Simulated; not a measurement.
Starting geometry of a relaxation of a model of amorphous Te$_{24}$O$_{36}$, as a machine-learned potential (CHGNet) left it. It is a model cell: composition and starting density were chosen by hand, and all elements were melted together. Formal charges leave 24 electrons over.

```xyz
60
Lattice="10.3920 0.0000 0.0000 0.0000 10.3920 0.0000 0.0000 0.0000 10.3920" Properties=species:S:1:pos:R:3 pbc="T T T"
Te     8.5485     6.3621     2.1775
Te    10.2772     3.2673     9.5875
Te     1.8052     0.6188     1.6804
Te     8.5199     0.8835     4.1746
Te     3.0100     9.3913     9.2305
Te     5.2059     0.1351     2.5366
Te     4.3314     7.4203     3.8724
Te    10.1434     7.0376     8.3782
Te     6.4290     3.6471     5.7732
Te     6.0849     4.6817     2.4846
Te     7.4158     7.7135     6.4054
Te     8.9747     3.4696     1.8192
Te     2.4392     2.6196     4.7863
Te     3.1328     6.0441     8.3734
Te     9.9577     1.0927     7.8347
Te     9.2826     8.9555     0.9611
Te     6.2383     5.5846     9.0192
Te     2.6734     5.0304     1.0617
Te     1.2489     6.3909     4.2640
Te     0.8913     9.7475     5.7943
Te     5.3657    10.1618     6.1342
Te     9.9732     3.8283     6.6751
Te     6.7514     9.5203     9.8926
Te     5.3037     2.2846     9.7795
O      9.7946     9.7942     4.4665
O      2.6160     2.7636     2.9564
O      9.3110     8.0054     6.8115
O      1.8456     6.3954     2.4156
O      5.7375     3.3608     3.9390
O      7.1655     9.6001     5.5333
O      6.5320     1.8271     6.1678
O      2.0118     6.3089    10.1598
O      5.6123     8.6650     2.7953
O      1.7784     0.7593     4.7034
O      7.7238     6.0216     7.8797
O      4.8186     8.2525     5.5937
O      9.7401     1.6763     2.9179
O      4.3647     5.6403     1.8331
O      2.6776     1.0533     0.0749
O      5.4492     2.8130     1.1851
O      6.5333     3.6695     8.8873
O      1.6446     8.3620     4.6624
O      6.5551     8.6375     7.8675
O      4.0834     7.6293     8.9500
O      3.2541     9.8735     2.3384
O      0.7822     3.6293     4.9942
O      5.0651     5.6434     7.4968
O      2.9079     5.8934     4.9669
O      0.8834     9.4022     0.9192
O      9.2757     8.5477     9.4137
O      3.1952    10.1027     7.5170
O      1.3884     7.9174     7.9856
O      3.8998     4.7032     9.6544
O      4.7697     0.5433     4.4062
O      8.3278     3.8979     5.4101
O      4.8349    10.0804     9.9311
O      5.6941     6.0575     4.0801
O      7.3648     0.2707     2.7965
O      6.9023     1.1718     9.7171
O      0.2494     5.6356     6.7449
```

Computed with PBE, scalar-relativistic without spin-orbit coupling (plane waves to 420 eV, PAW). Sampling: the zone centre alone; Fermi-Dirac width 0.02 eV; no spin polarisation. The cell may change its volume, not its shape.

Cut-offs for bonds: Te-Te 3.23 Å, Te-O 2.60 Å, O-O 1.58 Å. Two cations that share two anions don't count as bonded, nor two that share one unless they lie closer than Te-Te 2.95 Å.

Question: What does the relaxation do?

Answer: The energy falls by 100 meV/atom in 69 steps, and the largest force component goes from 1.89 to 0.027 eV/Å. The calculation finished and met its thresholds. The volume changes by +9.9 %, to 1233.2 Å³ (the energy change holds a step of up to some meV/atom where a fresh plane-wave basis is taken at the new cell). Stress components of up to 0.4 GPa stay. Mean coordination at one set of cut-offs (Te counts its Te-Te bonds as well as those to O): Te 3.96 to 3.50, O 2.08 to 1.94. A later run seeded with moments lost them.

Question: Which 12 atoms move most, and how (Å, apart from the cell's own change and a common shift)?

Answer: 
```tsv
atom	dx	dy	dz
O42	-2.31	-1.23	-0.42
Te3	1.28	0.69	-0.56
Te23	1.32	0.67	0.14
O48	-0.71	1.08	-0.60
Te16	0.91	0.88	0.49
O43	-0.29	-1.16	-0.45
O46	-0.71	-0.98	0.16
O41	-0.13	0.49	1.09
O56	0.62	-0.13	-0.97
O49	0.55	0.96	-0.13
Te1	-1.10	-0.13	0.03
O28	-1.03	-0.03	-0.42
```
